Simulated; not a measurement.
## SrTe: response to strain

Consider SrTe in the rock salt structure (space group Fm-3m, No. 225; a = 6.719 Å).

Strains are applied to the cell and any free atomic positions relax.

Method: plane-wave PAW DFT at the PBE level (unnamed code 420 eV), no spin-orbit coupling.

Notes on the quantities. energy relative to the base: free energy F.

| change | energy relative to the base | shortest interatomic distance | electron mass |
|---|---|---|---|
| base | 0 meV/atom | 3.360 Å | 1.3 mₑ along k, 0.26 mₑ across (at X) |
| isotropic strain −3.00 % | +34 meV/atom | 3.259 Å | 1.3 mₑ along k, 0.24 mₑ across (at X) |
| isotropic strain −2.50 % | +23 meV/atom | 3.276 Å | 1.3 mₑ along k, 0.24 mₑ across (at X) |
| isotropic strain −1.50 % | +8.1 meV/atom | 3.309 Å | 1.3 mₑ along k, 0.25 mₑ across (at X) |
| isotropic strain −1.00 % | +3.5 meV/atom | 3.326 Å | 1.3 mₑ along k, 0.25 mₑ across (at X) |
| isotropic strain +0.50 % | +0.9 meV/atom | 3.376 Å | 1.3 mₑ along k, 0.27 mₑ across (at X) |
| isotropic strain +1.00 % | +3.4 meV/atom | 3.393 Å | 1.3 mₑ along k, 0.27 mₑ across (at X) |
| isotropic strain +1.50 % | +7.5 meV/atom | 3.410 Å | 1.3 mₑ along k, 0.27 mₑ across (at X) |
| isotropic strain +2.00 % | +13 meV/atom | 3.427 Å | 1.3 mₑ along k, 0.28 mₑ across (at X) |
| isotropic strain +3.00 % | +28 meV/atom | 3.460 Å | 1.3 mₑ along k, 0.29 mₑ across (at X) |

Spin-orbit coupling, missing from the scalar runs, can matter with Te. The levels and masses belong to the bands next to the band gap. Effective masses come from finite differences of ±0.01 Å⁻¹. Along k means along the line from Γ to the band edge. Whether these cells are dynamically stable was not tested.
